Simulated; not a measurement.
```xyz
32
Lattice="6.3235 0.0000 0.0000 -3.1618 5.4748 -0.0011 0.0000 -0.0020 10.2215" Properties=species:S:1:pos:R:3 pbc="T T T"
Al     0.0080     1.8248     0.0003
Ga     0.0096     1.8262     5.0953
Al    -1.5809     4.5658     0.0131
Al    -1.5809     4.5632     5.0731
Al     3.1538     1.8248     0.0003
Ga     3.1522     1.8262     5.0953
Al     1.5809     4.5573     0.0157
Al     1.5809     4.5518     5.0734
Al     1.5809     0.9093     2.5223
Al     1.5809     0.9008     7.6833
Al    -0.0021     3.6519     2.5317
Ga    -0.0028     3.6575     7.6734
Ga     4.7427     0.9130     2.5282
Ga     4.7427     0.9031     7.6841
Al     3.1639     3.6519     2.5317
Ga     3.1646     3.6575     7.6734
N      0.0379     1.8470     1.9114
N      0.0371     1.8043     7.0694
N     -1.5809     4.5616     1.9279
N     -1.5809     4.6030     6.9965
N      3.1239     1.8470     1.9114
N      3.1246     1.8043     7.0694
N      1.5809     4.5181     1.9187
N      1.5809     4.5575     6.9840
N      1.5809     0.8718     4.4271
N      1.5809     0.9035     9.6047
N     -0.0023     3.6875     4.4524
N     -0.0017     3.6525     9.6532
N      4.7427     0.8758     4.4923
N      4.7427     0.9066     9.6681
N      3.1641     3.6875     4.4524
N      3.1635     3.6525     9.6532
```

The mixing enthalpy is taken against the end members in the wurtzite type, relaxed in the same cell and mesh.

Levels used, each named beside its values: PBE (plane waves to 420 eV, PAW); HSE06 (plane waves to 420 eV, PAW). Geometries and values that name no level are of the first. Scalar-relativistic, without spin–orbit coupling; PBE gaps are too small against experiment. Its k-point mesh 4×4×2, Fermi–Dirac width 0.01 eV. HSE06 ran on meshes of its own (3×3×2); its edges and gaps are taken over the mesh and over extra points off it, mostly where PBE has its edges.

Task: Give the composition and order of this alloy cell, and its volume, bond lengths, mixing enthalpy and gap.

Result: A 32-atom cell of (Al,Ga)N started in the wurtzite structure, site fractions Al 0.625, Ga 0.375, short-range order +0.02 in the first shell of the mixed sites (0 is random, a negative value favours unlike neighbours), space group Cm at the end.
* **volume per atom**: 11.06 Å³
* **Al–N bonds**: 1.911 Å on average, from 1.891 to 1.924 (40)
* **Ga–N bonds**: 1.961 Å on average, from 1.948 to 1.984 (24)
* **mixing enthalpy per site of the mixed sublattice**: 12 meV
* **departure of the mean lattice parameter from Vegard's line**: under 0.15 %, inside the noise of the relaxations
* **PBE gap over the mesh and listed points off it**: 3.05 eV
* **HSE06 gap (3×3×2 mesh)**: 4.35 eV
* **gap bowing from this cell (PBE)**: 0.5 eV
